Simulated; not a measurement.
Input and output of a self-consistent single point for a sheet of PtSe₂ (3 atoms in the cell) (unnamed code).

Method of the run: PBE, PAW files (plane waves; the unnamed code).

The change in words: lattice scaled in the plane by 0.98. Reference geometry:
```
CELL_PARAMETERS angstrom
      3.61926     0.00000     0.00000
     -1.80963     3.13437     0.00000
      0.00000     0.00000    16.98204
ATOMIC_POSITIONS crystal
  Pt 0.00000 0.00000 0.50000
  Se 0.33333 0.66667 0.58780
  Se 0.66667 0.33333 0.41220
```

Reference input (self-consistent single point, DFT, PBE, plane waves, PAW files): kpoints.mp_grid.grid = 9 9 1; hamiltonian.xc = pbe; hamiltonian.pseudopotentials = {kind: paw} (the program's default PAW files); scf.occupations.method = gaussian; scf.occupations.width = 0.01 Ry. This run's input differs from it in these lines:

```diff
@@ -2,4 +2,4 @@
   lattice:
-    - [3.619256, 0.000000, 0.000000]
-    - [-1.809628, 3.134368, 0.000000]
+    - [3.546871, 0.000000, 0.000000]
+    - [-1.773435, 3.071681, 0.000000]
     - [0.000000, 0.000000, 16.982038]
```

Log, with long lists cut:

```
SCF iter   1: F=—  HF=-23464.590498 eV  |F-HF|=—  |Δ(HF+E_count)|=         —  Δρ=4.63e-2  dr2=4.22e0  ethr=3.10e-3  ⟨swp⟩=6.9  Hψ=1614  notcnv=0
all-band conjugate gradients solve this SCF's bands
preconditioner: auto → Resta (q_TF=auto, 2.194 Å⁻¹)
SCF iter   2: F=—  HF=-23464.120366 eV  |F-HF|=—  |Δ(HF+E_count)|=   4.70e-1  Δρ=2.14e-2  dr2=1.78e0  ethr=3.10e-3  ⟨swp⟩=3.1  Hψ=840  notcnv=0  defer=11
   [... lines left out ...]
SCF iter   6: F=—  HF=-23463.811895 eV  |F-HF|=—  |Δ(HF+E_count)|=   5.46e-5  Δρ=1.19e-4  dr2=2.09e-5  ethr=3.09e-7  ⟨swp⟩=2.0  Hψ=604  notcnv=0  defer=8
SCF iter   7: F=—  HF=-23463.811924 eV  |F-HF|=—  |Δ(HF+E_count)|=   2.92e-5  Δρ=2.00e-5  dr2=7.39e-7  ethr=4.18e-8  ⟨swp⟩=2.0  Hψ=611  notcnv=0  defer=8
SCF iter   8: F=—  HF=-23463.811925 eV  |F-HF|=—  |Δ(HF+E_count)|=   7.94e-7  Δρ=7.36e-6  dr2=1.61e-7  ethr=2.00e-10  ⟨swp⟩=12.1  Hψ=1978  notcnv=0
SCF iter   9: F=-23463.811925 eV  HF=-23463.811925 eV  |F-HF|=2.94e-9  |Δ(HF+E_count)|=   4.17e-8  Δρ=9.02e-7  dr2=1.67e-9  ethr=2.00e-10  ⟨swp⟩=6.2  Hψ=1478  notcnv=0
SCF 1 converged in 9 iterations: F = -23463.811925 eV  dr2 = 1.67e-9
Free energy (F): -23463.811925 eV
Internal energy: -23463.811914 eV  (E = F + TS)
E sigma→0 (E₀):  -23463.811920 eV
Entropy (-TS):   -0.000010 eV (-0.003 meV/atom)
Fermi energy:    0.998730 eV
--- Forces (eV/Å), atoms counted from 1 ---
  atom   1  Pt     0.00000000    -0.00000000     0.00000000
  atom   2  Se    -0.00000000    -0.00000000    -0.73655048
  atom   3  Se     0.00000000     0.00000000     0.73655048
--- Stress (GPa, compression-positive) ---
        1.850854       0.000000       0.000000
        0.000000       1.850854      -0.000000
        0.000000      -0.000000      -1.902235
  P = ⅓ Tr σ = 0.5998 GPa (5.998 kbar)
  The stress holds the Pulay correction. Without it, at fixed plane waves, as pw.x and ABINIT print it: P = 0.5868 GPa
```

The run converged in 9 iterations. Against the reference run the free energy goes up by 14.0 meV/atom, the largest force goes from 1.162 to 0.737 eV/Å and the gap on the mesh goes from 0.833 to 0.723 eV.

The starting cell was generated: these elements placed on a structure prototype, without a prior relaxation; it need not be a known phase or ordering of this composition. Its lattice was rescaled in the plane by a random factor within 2.5 % of one. For this run, on top of that: lattice scaled in the plane by 0.98. Spin-orbit coupling is off.

Keys are those of the unnamed code.
